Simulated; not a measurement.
## Band edges of rocksalt TlBr (Fm-3m) under hydrostatic pressure

Cell and atoms are relaxed with PBEsol to each stress (compression positive); bands and masses by PBEsol with spin-orbit coupling, rigid bands (plane waves, PAW).

```cif
data_BrTl
_chemical_formula_sum 'Tl1 Br1'
_space_group_name_H-M_alt 'P 1'
_space_group_IT_number 1
_cell_length_a 4.63857
_cell_length_b 4.63857
_cell_length_c 4.63857
_cell_angle_alpha 60.000
_cell_angle_beta 60.000
_cell_angle_gamma 60.000
loop_
_space_group_symop_operation_xyz
  'x, y, z'
loop_
_atom_site_label
_atom_site_type_symbol
_atom_site_fract_x
_atom_site_fract_y
_atom_site_fract_z
_atom_site_occupancy
Tl1 Tl 0.00000 0.00000 0.00000 1
Br1 Br 0.50000 0.50000 0.50000 1
```

```
stress (GPa)  ln(V/V₀) (%)  gap (eV)  mean mₑ*
------------  ------------  --------  --------
-2.00                13.51     2.047      0.37
0                        0     1.600      0.30
2.00                 -7.85     1.264      0.27
5.00                -15.98     0.858      0.23
10.00               -25.33     0.316     0.154
```

 Masses are conductivity masses at 300 K in electron masses, harmonic means over x, y and z.

Q: Estimate the bulk modulus from the two loads next to zero.

A: B ≈ −Δp/Δln V = 4.00 GPa/21.36 % = 18.7 GPa (PBEsol), a mean over this interval.

Q: How fast does the gap move on either side of zero load?

A: Under tension, (2.047 − 1.600) eV over -2.00 GPa = -224 meV/GPa, or about 3.3 eV per unit ln V; under compression, (1.264 − 1.600) eV over 2.00 GPa = -168 meV/GPa, or about 4.3 eV per unit ln V. The two slopes part by 56 meV/GPa; gaps are resolved to about 0.01 eV, which allows 10 meV/GPa, so they differ.

Masses are those of dilute carriers in rigid bands with one relaxation time, without polarons. Third decimals of gaps are kept for the arithmetic. Every relaxation keeps the rocksalt phase (space group Fm-3m under this load), so a transition, a distortion that breaks the symmetry or fracture can't show.

TlBr (Fm-3m) is not the form stable at room temperature and pressure; it is a metastable, high-pressure, high- or low-temperature or hypothetical form.
